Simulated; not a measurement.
Starting structure for Hf on the 1x1 (110) surface of bcc W, one in a 2x2 cell, started at the site 'hollow W-W-W'.

```yaml
crystal:
  lattice:
    - [5.51535, 0.00000, 0.00000]
    - [-1.83845, 5.19992, 0.00000]
    - [0.00000, 0.00000, 26.00000]
  atoms:
    - { symbol: W, position: [0.25000, 0.25000, 0.37289] }
    - { symbol: W, position: [0.25000, 0.75000, 0.37289] }
    - { symbol: W, position: [0.75000, 0.25000, 0.37289] }
    - { symbol: W, position: [0.75000, 0.75000, 0.37289] }
    - { symbol: W, position: [0.00000, 0.00000, 0.45653] }
    - { symbol: W, position: [0.00000, 0.50000, 0.45653] }
    - { symbol: W, position: [0.50000, 0.00000, 0.45653] }
    - { symbol: W, position: [0.50000, 0.50000, 0.45653] }
    - { symbol: W, position: [0.25000, 0.25000, 0.54347] }
    - { symbol: W, position: [0.25000, 0.75000, 0.54347] }
    - { symbol: W, position: [0.75000, 0.25000, 0.54347] }
    - { symbol: W, position: [0.75000, 0.75000, 0.54347] }
    - { symbol: W, position: [0.00000, 0.00000, 0.62711] }
    - { symbol: W, position: [0.00000, 0.50000, 0.62711] }
    - { symbol: W, position: [0.50000, 0.00000, 0.62711] }
    - { symbol: W, position: [0.50000, 0.50000, 0.62711] }
    - { symbol: Hf, position: [0.18750, 0.31250, 0.74326] }
```

The numbers are results of PBE (plane waves to 420 eV, PAW), not measurements.

Slab: 17 atoms, 6.6 Å thick at the start under the adsorbate (thin: gaps and levels are the slab's own); k 6x6x1, smearing 0.1 eV, dipole-corrected; 8 atoms held, the rest relaxed; symmetry of the start imposed; spin-polarised, no spin-orbit, no U, no dispersion correction. Held atoms (counted from 1): 1, 2, 3, 4, 5, 6, 7, 8.

### Question
Which atoms move most when this structure relaxes, how far, and what energy is gained?

### Answer
the energy falls by 2.97 eV. The run ends with a moment of 0.0 μB a cell. At the end it is bonded to 4 W. In PBE it is, or lies within 0.03 eV of, the lowest of the starts that converged. Moves over a fifth of the largest (Å, atoms counted from 1):

```csv
atom,Δx,Δy,Δz
Hf17,0.46,-0.32,-0.92
```

Path of the relaxation:

| step | E − E_final (eV) | largest force component (eV/Å) |
|---|---|---|
| 1 | 2.975 | 3.343 |
| 2 | 2.072 | 3.822 |
| 3 | 1.223 | 3.660 |
| 4 | 0.534 | 2.430 |
| 6 | 0.078 | 0.337 |
| 7 | 0.015 | 0.146 |
| 8 | 0.000 | 0.055 |
| 9 | 0.000 | 0.030 |
